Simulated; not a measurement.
**Response to strain in Tl5Te3**

The reference is Tl$_{5}$Te$_{3}$ (space group I4/mcm, No. 140; a = 8.7691 Å, c = 12.7598 Å). Axes: x, y, z lie along a, b, c of the conventional cell.

Strains are applied to the cell and any free atomic positions relax; under biaxial strain the out-of-plane vector relaxes too; under stress the whole cell relaxes.

Computed with an electronic-structure code, PBEsol, PAW, cutoff 420 eV, no spin-orbit coupling.

Notes on the quantities. energy relative to the base: free energy F; pressure: mean of the normal stresses, compression positive.

```json
[
 {"variant": "base", "energy relative to the base": "0 meV/atom", "pressure": "0.0 GPa", "space group": "I4/mcm (No. 140)", "shortest interatomic distance": "3.152 Å"},
 {"variant": "biaxial strain −3.89 %, plane normal [001], relaxed out of plane", "energy relative to the base": "___", "pressure": "1.1 GPa", "space group": "I4/mcm (No. 140)", "shortest interatomic distance": "3.139 Å"},
 {"variant": "tensor shear ε_xy = +0.35 %", "energy relative to the base": "+0.1 meV/atom", "pressure": "0.0 GPa", "space group": "Fmmm (No. 69)", "shortest interatomic distance": "___"},
 {"variant": "tensor shear ε_xy = +1.54 %", "energy relative to the base": "___", "pressure": "0.0 GPa", "space group": "Fmmm (No. 69)", "shortest interatomic distance": "3.127 Å"},
 {"variant": "uniaxial stress, 2 GPa tension along x", "energy relative to the base": "+14 meV/atom", "pressure": "–", "space group": "Ibam (No. 72)", "shortest interatomic distance": "___"}
]
```

Task: Some entries are withheld; estimate them.

Result: 
- biaxial strain −3.89 %, plane normal [001], relaxed out of plane, energy relative to the base: +12 meV/atom
- tensor shear ε_xy = +0.35 %, shortest interatomic distance: 3.145 Å
- tensor shear ε_xy = +1.54 %, energy relative to the base: +1.5 meV/atom
- uniaxial stress, 2 GPa tension along x, shortest interatomic distance: 3.063 Å

Without a gap, meshes like the base's 6×6×6 leave anisotropic stresses uncertain by several tenths of a GPa, and small strain energies with them. Stability under load was not tested beyond the relaxation. All final runs are without spin polarisation.
